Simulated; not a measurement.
The reference is BiOF (space group P4/nmm, No. 129; a = 3.737 Å, c = 6.163 Å).

One thing is altered: a hydrostatic pressure of 10 GPa.

Levels (PAW): PBEsol (420 eV, spin-orbit coupling left out); PBEsol+SOC (420 eV, with spin-orbit coupling).

The geometry is relaxed with PBEsol.

| Property | Result |
|---|---|
| PBEsol width of the top valence band | 1.08 eV |
| PBEsol pressure | 9.99 GPa |
| PBEsol band gap | 3.43 eV |
| PBEsol smallest direct gap | 3.45 eV |

Task: Predict the width of the top valence band, pressure, band gap and smallest direct gap from PBEsol+SOC.

Result: The width of the top valence band falls by 0.04 eV to 1.04 eV; the pressure grows by 0.27 GPa, from 9.99 GPa to 10.26 GPa; the band gap falls by 0.42 eV (3.43 eV → 3.01 eV); the smallest direct gap drops by 0.42 eV (3.45 eV → 3.03 eV).

Single points use the geometry relaxed with PBEsol. Differences between runs with and without spin-orbit coupling are approximate. With Bi present, leaving out spin-orbit coupling can change the band edges. Load acts through the strain it causes; cell and atoms are relaxed under it. No phonon test of stability was made. No other phases were tried under pressure.
